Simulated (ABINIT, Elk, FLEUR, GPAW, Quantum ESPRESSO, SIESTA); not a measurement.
# Code comparison for ZnO (P6_3mc, 4 atoms in the cell)

Self-consistent single point.

```
ZnO
1.0
    3.23735     0.00000     0.00000
   -1.61868     2.80363     0.00000
    0.00000     0.00000     5.22206
Zn O
2 2
Cartesian
  1.61868   0.93454   2.61411
  0.00000   1.86909   0.00308
  1.61868   0.93454   4.59395
  0.00000   1.86909   1.98292
```

Shared settings, as Quantum ESPRESSO writes them: occupations = smearing; smearing = fermi-dirac; degauss = 0.000734986 Ry; K_POINTS = automatic 6 6 4 0 0 0. Potentials and cutoffs stand in the table.

```tsv
code	model	largest force (eV/Å)	gap on the mesh (eV)	cutoff
SIESTA	GGA PBE+U, numerical atomic orbitals DZP, PseudoDojo PBE standard norm-conserving potentials (rewritten from UPF to PSML)	0.014	1.240	grid 400 Ry
ABINIT	PBE+U, PAW (JTH v2.0 PBE PAW)	0.006	0.908	60 Ry
Quantum ESPRESSO	PBE+U, PseudoDojo standard norm-conserving (PBE) pseudopotentials	0.004	0.946	85 Ry
FLEUR	PBE+U, all-electron FLAPW (FLEUR), scalar-relativistic valence	–	0.962	Kmax 4.7 1/bohr
Elk	PBE+U, all-electron FP-LAPW, Elk's shipped species files, LAPW+lo basis	–	0.913	rgkmax 7.5
GPAW	PBE+U, GPAW PAW datasets PBE (gpaw-data 1.0.1)	0.003	0.915	900 eV
```

Hubbard term: atomic; U Zn-3d 1 eV.

A dash marks a value that a program does not give, or that is left out as unsure.

Gaps are read on the mesh.

On SIESTA's run: spin polarisation is off. The U value is a test value.

The spread over the programs that give each value: largest force within 0.011 eV/Å; gap on the mesh within 0.332 eV.

SIESTA uses small atom-centred bases, whose incompleteness enters pressures, forces and empty levels differently from a plane-wave cutoff. FLEUR and Elk treat all electrons, but the usual bases taken here (sphere radii, linearisation, local orbitals, empty states) were not tested for convergence, so the values are no reference for the others. The same U acts on different projectors in each program, which moves gaps, moments and pressures. In the gap, SIESTA (by 0.325) lies more than 0.12 eV from the median of the plane-wave programs.

The starting cell comes from a database of computed structures (which also holds hypothetical and non-ambient phases and stackings), without a prior relaxation at this level.

Left out of this page: unnamed code (on a method kept out of this collection).
